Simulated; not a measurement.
This concerns the energy of the reaction as written. Reaction: 2 cell C → cell A + cell B. The sign is products less reactants.

Cell A: a slab of Pt (fcc, Fm-3m) cut along (111), 30 atoms, hexagonal cell of 5.62 Å (27.3 Å²), symmetry Cm within 0.02 Å, 14.4 Å thick under 16 Å of vacuum, in-plane vectors held at the crystal's; planes from bottom to top: Pt4 × 6 | N2 | NO3; added, foreign or displaced atoms, above the top plane: NO bound through N to 3 Pt at 2.08–2.10 Å; NO bound through N to 1 Pt at 1.95 Å; NO bound through N to 3 Pt at 2.09–2.12 Å; spin state with PBE: run without spin, k-point mesh 10×10×1.
```yaml
crystal:
  lattice:
    - [5.61701, 0.00000, 0.00000]
    - [2.80850, 4.86447, 0.00000]
    - [0.00000, 0.00000, 30.21648]
  atoms:
    - { symbol: Pt, position: [0.16786, 0.16680, 0.26319] }
    - { symbol: Pt, position: [0.66745, 0.16745, 0.26321] }
    - { symbol: Pt, position: [0.16784, 0.66784, 0.26320] }
    - { symbol: Pt, position: [0.66680, 0.66786, 0.26319] }
    - { symbol: Pt, position: [0.83398, 0.33398, 0.33949] }
    - { symbol: Pt, position: [0.33395, 0.33399, 0.33952] }
    - { symbol: Pt, position: [0.83399, 0.83395, 0.33952] }
    - { symbol: Pt, position: [0.33400, 0.83400, 0.33989] }
    - { symbol: Pt, position: [0.00060, 0.00041, 0.41512] }
    - { symbol: Pt, position: [0.50041, 0.00041, 0.41516] }
    - { symbol: Pt, position: [0.00049, 0.50049, 0.41477] }
    - { symbol: Pt, position: [0.50041, 0.50060, 0.41512] }
    - { symbol: Pt, position: [0.16661, 0.16734, 0.49084] }
    - { symbol: Pt, position: [0.66666, 0.16666, 0.49053] }
    - { symbol: Pt, position: [0.16684, 0.66684, 0.49085] }
    - { symbol: Pt, position: [0.66734, 0.66661, 0.49084] }
    - { symbol: Pt, position: [0.83353, 0.33353, 0.56693] }
    - { symbol: Pt, position: [0.33143, 0.33499, 0.56722] }
    - { symbol: Pt, position: [0.83499, 0.83143, 0.56722] }
    - { symbol: Pt, position: [0.33377, 0.83377, 0.56761] }
    - { symbol: Pt, position: [0.00672, 0.00099, 0.64473] }
    - { symbol: Pt, position: [0.50223, 0.00223, 0.64425] }
    - { symbol: Pt, position: [0.00608, 0.50608, 0.64981] }
    - { symbol: Pt, position: [0.50099, 0.50672, 0.64473] }
    - { symbol: N, position: [0.67142, 0.17142, 0.68766] }
    - { symbol: O, position: [0.67168, 0.17168, 0.72755] }
    - { symbol: N, position: [0.97893, 0.47893, 0.71361] }
    - { symbol: O, position: [0.06209, 0.56209, 0.74137] }
    - { symbol: N, position: [0.34068, 0.84068, 0.69000] }
    - { symbol: O, position: [0.34517, 0.84517, 0.72957] }
```

Cell B: a slab of Pt (fcc, Fm-3m) cut along (111), 26 atoms, hexagonal cell of 5.62 Å (27.3 Å²), symmetry P3m1 within 0.02 Å, 14.0 Å thick under 16 Å of vacuum, in-plane vectors held at the crystal's; planes from bottom to top: Pt4 × 6 | N | O, its two faces unlike (dipole correction applied); added, foreign or displaced atoms, above the top plane: NO bound through N to 3 Pt at 2.09 Å; spin state with PBE: run without spin, k-point mesh 10×10×1.
```
Pt24NO
1.0
    5.61701     0.00000     0.00000
    2.80850     4.86447     0.00000
    0.00000     0.00000    29.93793
Pt N O
24 1 1
Direct
  0.16662   0.16677   0.26649
  0.66667   0.16667   0.26682
  0.16662   0.66662   0.26649
  0.66677   0.66662   0.26649
  0.83337   0.33337   0.34374
  0.33327   0.33337   0.34374
  0.83337   0.83327   0.34374
  0.33333   0.83333   0.34366
  0.99985   0.00008   0.42004
  0.50008   0.00008   0.42004
  0.00000   0.50000   0.41937
  0.50008   0.49985   0.42004
  0.16709   0.16582   0.49602
  0.66667   0.16667   0.49650
  0.16709   0.66709   0.49602
  0.66582   0.66709   0.49602
  0.83291   0.33291   0.57222
  0.33418   0.33291   0.57222
  0.83291   0.83418   0.57222
  0.33333   0.83333   0.57545
  0.00729   0.99636   0.65294
  0.49636   0.99636   0.65294
  0.00000   0.50000   0.64756
  0.49636   0.50729   0.65294
  0.66667   0.16667   0.69524
  0.66667   0.16667   0.73539
```

Cell C: a slab of Pt (fcc, Fm-3m) cut along (111), 28 atoms, hexagonal cell of 5.62 Å (27.3 Å²), symmetry Cm within 0.02 Å, 14.4 Å thick under 16 Å of vacuum, in-plane vectors held at the crystal's; planes from bottom to top: Pt4 × 6 | N | NO2, its two faces unlike (dipole correction applied); added, foreign or displaced atoms, above the top plane: NO bound through N to 3 Pt at 2.08 Å; NO bound through N to 1 Pt at 1.96 Å; spin state with PBE: run without spin, k-point mesh 10×10×1.
```xyz
28
Lattice="5.6170 0.0000 0.0000 2.8085 4.8645 0.0000 0.0000 0.0000 30.2165" Properties=species:S:1:pos:R:3 pbc="T T T"
Pt     1.4041     0.8094     7.9693
Pt     4.2129     0.8108     7.9772
Pt     2.8104     3.2441     7.9688
Pt     5.6157     3.2435     7.9693
Pt     5.6157     1.6207    10.2800
Pt     2.8075     1.6209    10.2791
Pt     7.0202     4.0531    10.2791
Pt     4.2118     4.0532    10.2836
Pt    -0.0010    -0.0023    12.5651
Pt     2.8035    -0.0029    12.5656
Pt     1.4023     2.4311    12.5451
Pt     4.2103     2.4325    12.5651
Pt     1.4010     0.8093    14.8464
Pt     4.2060     0.8068    14.8360
Pt     2.8080     3.2427    14.8468
Pt     5.6141     3.2409    14.8464
Pt     5.6236     1.6253    17.1269
Pt     2.7969     1.6312    17.1420
Pt     7.0239     4.0389    17.1420
Pt     4.2214     4.0587    17.1880
Pt     0.0595    -0.0047    19.4704
Pt     2.8001    -0.0048    19.4926
Pt     1.4484     2.4577    19.6431
Pt     4.2384     2.4861    19.4704
N      4.2551     0.8352    20.7325
O      4.2708     0.8443    21.9428
N      1.3215     2.3845    21.5930
O      2.0870     2.8264    22.3498
```

All numbers come from an electronic-structure code, plane waves with PAW, its PAW set soft_1, cutoff 420 eV, 500 eV for r2SCAN. The structures are at rest with PBE, within the held lattices; other levels are single points on them. Neutral cells; Fermi-Dirac smearing of at most 0.10 eV in the solids, energies taken to zero width. The lattices are those relaxed with PBE, so at other levels the solids can be strained, which adds to the spread. Larger cells are relaxed from a start prepared with the learned potential CHGNet till forces fall under 0.03 eV/Å, which some starts already meet. A dispersion term (D3(BJ), or D4 for r2SCAN) was computed beside these levels and is taken off wherever the name lacks it. Space groups of crystals are read within 0.01 Å. No zero-point or thermal terms. The structures are the rest points that the relaxations reached, not proven lowest. Spin-orbit coupling is left out. No correction for cell size. Cell A has symmetry Cm within 0.02 Å and got no random move, so less symmetric positions, which may lie lower, weren't tried. Cell B has symmetry P3m1 within 0.02 Å and got no random move, so less symmetric positions, which may lie lower, weren't tried. Cell C has symmetry Cm within 0.02 Å and got no random move, so less symmetric positions, which may lie lower, weren't tried.

Task: Predict the value from PBE.

Result: 0.43 eV, for 2 cell C → cell A + cell B.

Task: List the value at the remaining levels and say how far they part.

Result: 
```tsv
Level	value (eV)	less PBE
r2SCAN	0.40	-0.03
```

The levels shown span only 0.03 eV, too little to tell them apart.
